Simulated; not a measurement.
Subject: the surface energy of the Os(0001) slab, the mean of its two faces. Reaction: 16 Os (hcp) → cell A.

Cell A: a slab of Os (hcp, P6₃/mmc) cut along (0001), 16 atoms, hexagonal cell of 2.75 Å (6.6 Å²), symmetry P-3m1 within 0.02 Å, 32.5 Å thick under 16 Å of vacuum, in-plane vectors held at the crystal's; planes from bottom to top: Os × 16; all atoms within 0.5 Å of the crystal's sites, in a cell too small to show a reconstruction; spin state with PBE: run without spin, k-point mesh 19×19×1.
```
CELL_PARAMETERS angstrom
      2.75459     0.00000     0.00000
      1.37730     2.38555     0.00000
      0.00000     0.00000    48.67703
ATOMIC_POSITIONS crystal
  Os 0.66667 0.66667 0.16656
  Os 0.00000 0.00000 0.20955
  Os 0.66667 0.66667 0.25422
  Os 0.00000 0.00000 0.29926
  Os 0.66667 0.66667 0.34376
  Os 0.00000 0.00000 0.38831
  Os 0.66667 0.66667 0.43306
  Os 0.00000 0.00000 0.47770
  Os 0.66667 0.66667 0.52230
  Os 0.00000 0.00000 0.56694
  Os 0.66667 0.66667 0.61169
  Os 0.00000 0.00000 0.65624
  Os 0.66667 0.66667 0.70074
  Os 0.00000 0.00000 0.74578
  Os 0.66667 0.66667 0.79045
  Os 0.00000 0.00000 0.83344
```

Reference: Os (hcp, P6₃/mmc), 2 atoms in the cell, the relaxed perfect crystal repeated, atoms not moved again; spin state with PBE: run without spin, k-point mesh 19×19×11 on the run's own vectors.

Computed with an electronic-structure code (plane waves, PAW), its PAW set soft_1, cutoff 420 eV. The structures are at rest with PBE, within the held lattices. Neutral cells; Fermi-Dirac smearing of at most 0.10 eV in the solids, energies taken to zero width. A dispersion term (D3(BJ), or D4 for r2SCAN) was computed beside these levels and is taken off wherever the name lacks it. Space groups of crystals are read within 0.01 Å. No zero-point or thermal terms. Cells are local rest points, mostly with their start's symmetry. Spin-orbit coupling is left out. No correction for cell size.

**Question.** Estimate the value that PBE returns for this input.

**Answer.** 2.99 J/m², for 16 Os (hcp) → cell A.

The program is a first-principles code.
